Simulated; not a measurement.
The parent structure is TiPd in the CsCl type structure (space group Pm-3m, No. 221; a = 3.132 Å).

Computed with PBEsol, no SOC.

One change was made to it. Results:

```json
[
 {"quantity": "lattice parameter a", "base": "3.132 Å", "after": "3.104 Å"},
 {"quantity": "band gap", "base": "zero", "after": "zero"}
]
```

Which of these changes matches the shifts?
A. pressure 0.3 GPa
B. pressure 5 GPa
C. pressure 10 GPa

B, pressure 5 GPa. For comparison, the lattice parameter a in the other runs: pressure 10 GPa gives 3.078 Å; pressure 0.3 GPa gives 3.130 Å.

Load acts through the strain it causes; cell and atoms are relaxed under it. No phonon test of stability was made. No other phases were tried under pressure. The final runs are not spin-polarised.
